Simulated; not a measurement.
# Stacking variants in As

Consider As in the A7 type structure (space group R-3m, No. 166).

```yaml
crystal:
  lattice:
    - [1.88053, 1.08572, 3.57784]
    - [-1.88053, 1.08572, 3.57784]
    - [0.00000, -2.17144, 3.57784]
  atoms:
    - { symbol: As, position: [0.22600, 0.22600, 0.22600] }
    - { symbol: As, position: [0.77400, 0.77400, 0.77400] }
```

Each stacking is fully relaxed; shifts [u, v] are in units of the layer's in-plane vectors (at 120° in hexagonal layers), while a₁, a₂ are such vectors taken at 60°.

Computed with r2SCAN+rVV10, scalar-relativistic without spin-orbit coupling.

Problem. Only one of these keeps a band gap. Which?
A. one layer a cell, next layer shifted by 2(a₁+a₂)/3, start R-3m
B. one layer a cell, next layer shifted by [0, 0], start P-3m1
C. two layers a cell, second shifted by (a₁+a₂)/3, start P-3m1

Solution. C, two layers a cell, second shifted by (a₁+a₂)/3, start P-3m1. Computed: one layer a cell, next layer shifted by [0, 0], start P-3m1: zero; one layer a cell, next layer shifted by 2(a₁+a₂)/3, start R-3m: zero; two layers a cell, second shifted by (a₁+a₂)/3, start P-3m1: 0.33 eV

Each relaxation kept the symmetry of its starting cell; stability was not tested.
